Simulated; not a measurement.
**Effect of biaxial strain −2.40 %, plane normal [001], relaxed out of plane on BAs**

Consider BAs in the zinc blende structure (space group F-43m, No. 216; a = 4.7826 Å). Axes: x, y, z lie along the cube axes.

Modification: compressive biaxial strain of 2.40 % in the plane normal to [001], as in epitaxy on a mismatched substrate; the out-of-plane cell vector and the atoms relax.

Level of theory: r2SCAN (PAW, spin-orbit coupling left out), earlier PAW set. k-mesh 12×12×12 (Γ-centred); smearing 0.05 eV (Fermi–Dirac).

Volume per atom: 13.17 Å³ (base 13.67 Å³)
Shortest interatomic distance: 2.046 Å (base 2.071 Å)
Energy relative to the base (free energy F): +17 meV/atom
Pressure (mean of the normal stresses, compression positive): 5.72 GPa (base 0.00 GPa)
Band gap: 1.05 eV (base 1.38 eV)
Gap character: indirect, Γ → Γ–X (78 % along)
Smallest direct gap: 3.28 eV (base 3.44 eV)
Electron mass (principal values): 0.20, 0.21, 1.1 mₑ (off the special points) (base 0.21, 0.21, 1.1 mₑ (off the special points))
Valence-band top at Γ (three highest levels, from the VBM): 0.00, 0.00, -0.39 eV (base 0.00, 0.00, 0.00 eV)
Valley order (the lowest conduction-band minima on the path, energy above the VBM, named in the base's zone): a point along [010], about 1.0 Å⁻¹ from Γ 1.05 eV; a point along [001], about 1.0 Å⁻¹ from Γ 1.55 eV (base a point along ⟨100⟩, about 1.0 Å⁻¹ from Γ 1.38 eV)
Out-of-plane strain: +1.10 %
Ratio −ε⊥/ε∥: 0.46
Mean in-plane stress (compression positive): +8.6 GPa

Masses are band curvatures over ±0.01 Å⁻¹ around the edge. No phonon test of stability was made. k-point labels follow each cell's own Brillouin zone.
